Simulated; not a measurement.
# Element substitutions in InSb

The parent structure is InSb in the zinc blende structure (space group F-43m, No. 216; a = 6.520 Å).

Each row replaces one element on all its sites; cell and atoms are relaxed.

Calculations: Kohn–Sham DFT with the PBEsol functional, run with PAW and 420 eV plane waves, no SOC, earlier PAW set.

```tsv
change	shortest interatomic distance	density
base	2.823 Å	5.67 g/cm³
In → Be	(withheld)	5.04 g/cm³
Sb → Tl	2.897 Å	7.08 g/cm³
Sb → Bi	(withheld)	7.08 g/cm³
In → Cu	2.495 Å	(withheld)
```

Question: Complete the table.

Answer: 
- In → Be, shortest interatomic distance: 2.410 Å
- Sb → Bi, shortest interatomic distance: 2.910 Å
- In → Cu, density: 6.44 g/cm³

No phonon test of stability was made. As relaxed here, BeSb, TlIn and CuSb are hypothetical phases, not in the database extracts checked. For InBi in this form, whether it has been made was not checked. The final runs are not spin-polarised. An odd electron count without spin: BeSb.
